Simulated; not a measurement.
Effect of strain tensor (xx, yy, zz, yz, xz, xy) = (+0.14, −1.74, +0.60, −0.36, +1.29, +0.65) % on NaF

Consider NaF in the rock salt structure (space group Fm-3m, No. 225; a = 4.702 Å). Axes: x, y, z lie along the cube axes.

Now apply this change: strain tensor (xx, yy, zz, yz, xz, xy) = (+0.14, −1.74, +0.60, −0.36, +1.29, +0.65) %, atoms relaxed at fixed cell.

Method: DFT with PBE, PAW potentials and a 420 eV plane-wave cutoff, no SOC. k-mesh 12×12×12 (Γ-centred); smearing 0.05 eV (Fermi–Dirac).

```json
[
 {"quantity": "volume per atom", "base": "12.99 Å³", "changed": "12.86 Å³", "shift": "-0.13 Å³"},
 {"quantity": "space group", "base": "Fm-3m (No. 225)", "changed": "P-1 (No. 2)", "shift": "–"},
 {"quantity": "shortest interatomic distance", "base": "2.351 Å", "changed": "2.310 Å", "shift": "-0.041 Å"},
 {"quantity": "energy relative to the base (free energy F)", "base": "0 meV/atom", "changed": "+2.0 meV/atom", "shift": "+2.0 meV/atom"},
 {"quantity": "pressure (mean of the normal stresses, compression positive)", "base": "-0.1 kbar", "changed": "5.1 kbar", "shift": "+5.2 kbar"},
 {"quantity": "band gap", "base": "6.09 eV", "changed": "6.10 eV", "shift": "+0.01 eV"},
 {"quantity": "gap character", "base": "direct at Γ", "changed": "direct at Γ", "shift": "–"},
 {"quantity": "electron mass", "base": "0.56 mₑ (at Γ)", "changed": "0.56 mₑ (at Γ)", "shift": "–"},
 {"quantity": "valence-band top at Γ (three highest levels, from the VBM)", "base": "0.00, 0.00, 0.00 eV", "changed": "0.00, -0.05, -0.07 eV", "shift": "–"},
 {"quantity": "stress (xx, yy, zz, yz, xz, xy; compression positive)", "base": "–", "changed": "(0.14, 1.56, -0.17, 0.17, -0.66, -0.35) GPa", "shift": "–"}
]
```

Cost of the whole job for the changed cell (relaxation, final SCF and bands): roughly 50 core-seconds.

Effective masses come from finite differences of ±0.01 Å⁻¹. Whether these cells are dynamically stable was not tested. k-point labels follow each cell's own Brillouin zone.
